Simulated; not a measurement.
A structure of Pd-slab on MoTe2 (a run towards one local minimum of the spacing) (MoTe2 trigonal-prismatic (1H); layers strained to one cell) off equilibrium:

```yaml
crystal:
  lattice:
    - [7.00722, 0.00000, 0.00000]
    - [-3.50361, 6.06843, 0.00000]
    - [0.00000, 0.00000, 31.25800]
  atoms:
    - { symbol: Te, position: [0.33333, 0.16667, 0.28793] }
    - { symbol: Te, position: [0.33333, 0.66667, 0.28793] }
    - { symbol: Te, position: [0.83333, 0.16667, 0.28793] }
    - { symbol: Te, position: [0.83333, 0.66667, 0.28793] }
    - { symbol: Mo, position: [0.16667, 0.33333, 0.34583] }
    - { symbol: Mo, position: [0.16667, 0.83333, 0.34583] }
    - { symbol: Mo, position: [0.66667, 0.33333, 0.34583] }
    - { symbol: Mo, position: [0.66667, 0.83333, 0.34583] }
    - { symbol: Te, position: [0.33333, 0.16667, 0.40374] }
    - { symbol: Te, position: [0.33333, 0.66667, 0.40374] }
    - { symbol: Te, position: [0.83333, 0.16667, 0.40374] }
    - { symbol: Te, position: [0.83333, 0.66667, 0.40374] }
    - { symbol: Pd, position: [0.23810, 0.04762, 0.49651] }
    - { symbol: Pd, position: [0.38095, 0.47619, 0.49651] }
    - { symbol: Pd, position: [0.52381, 0.90476, 0.49651] }
    - { symbol: Pd, position: [0.66667, 0.33333, 0.49651] }
    - { symbol: Pd, position: [0.80952, 0.76191, 0.49651] }
    - { symbol: Pd, position: [0.95238, 0.19048, 0.49651] }
    - { symbol: Pd, position: [0.09524, 0.61905, 0.49651] }
    - { symbol: Pd, position: [0.42857, 0.28571, 0.56836] }
    - { symbol: Pd, position: [0.57143, 0.71429, 0.56836] }
    - { symbol: Pd, position: [0.71429, 0.14286, 0.56836] }
    - { symbol: Pd, position: [0.85714, 0.57143, 0.56836] }
    - { symbol: Pd, position: [0.00000, 0.00000, 0.56836] }
    - { symbol: Pd, position: [0.14286, 0.42857, 0.56836] }
    - { symbol: Pd, position: [0.28571, 0.85714, 0.56836] }
    - { symbol: Pd, position: [0.47619, 0.09524, 0.64021] }
    - { symbol: Pd, position: [0.61905, 0.52381, 0.64021] }
    - { symbol: Pd, position: [0.76190, 0.95238, 0.64021] }
    - { symbol: Pd, position: [0.90476, 0.38095, 0.64021] }
    - { symbol: Pd, position: [0.04762, 0.80952, 0.64021] }
    - { symbol: Pd, position: [0.19048, 0.23809, 0.64021] }
    - { symbol: Pd, position: [0.33333, 0.66667, 0.64021] }
    - { symbol: Pd, position: [0.23810, 0.04762, 0.71206] }
    - { symbol: Pd, position: [0.38095, 0.47619, 0.71206] }
    - { symbol: Pd, position: [0.52381, 0.90476, 0.71206] }
    - { symbol: Pd, position: [0.66667, 0.33333, 0.71206] }
    - { symbol: Pd, position: [0.80952, 0.76191, 0.71206] }
    - { symbol: Pd, position: [0.95238, 0.19048, 0.71206] }
    - { symbol: Pd, position: [0.09524, 0.61905, 0.71206] }
```

Method: PBE+D3(BJ) (plane waves to 420 eV, PAW). No spin–orbit coupling; the runs are not spin-polarised. Its k-point mesh 6×6×1, Fermi–Dirac width 0.05 eV. A dipole correction is on.

Q: What forces act on the atoms (eV/Å, in the order given)?

A: 
```csv
atom,Fx,Fy,Fz
Te1,0.002,-0.001,-0.067
Te2,0.000,0.000,-0.071
Te3,0.000,0.003,-0.067
Te4,-0.002,-0.001,-0.067
Mo5,-0.020,-0.014,0.100
Mo6,-0.002,0.024,0.100
Mo7,0.000,0.000,0.125
Mo8,0.022,-0.010,0.100
Te9,-0.045,-0.073,0.639
Te10,0.000,0.000,0.711
Te11,0.086,-0.002,0.639
Te12,-0.041,0.075,0.639
Pd13,0.065,0.153,-1.144
Pd14,-0.027,0.082,-0.957
Pd15,-0.057,-0.064,-0.957
Pd16,0.000,0.000,-0.838
Pd17,0.100,-0.133,-1.144
Pd18,-0.166,-0.020,-1.144
Pd19,0.084,-0.018,-0.957
Pd20,-0.001,0.014,0.139
Pd21,0.027,-0.001,0.124
Pd22,-0.011,-0.008,0.139
Pd23,0.013,-0.006,0.139
Pd24,0.000,0.000,0.094
Pd25,-0.015,-0.023,0.124
Pd26,-0.013,0.024,0.124
Pd27,-0.023,0.004,-0.146
Pd28,0.015,0.018,-0.146
Pd29,0.004,0.013,-0.148
Pd30,0.008,-0.022,-0.146
Pd31,-0.013,-0.003,-0.148
Pd32,0.009,-0.010,-0.148
Pd33,0.000,0.000,-0.170
Pd34,0.000,-0.002,0.647
Pd35,0.001,0.000,0.649
Pd36,-0.001,0.001,0.649
Pd37,0.000,0.000,0.645
Pd38,-0.002,0.001,0.647
Pd39,0.002,0.001,0.647
Pd40,0.000,-0.001,0.649
```
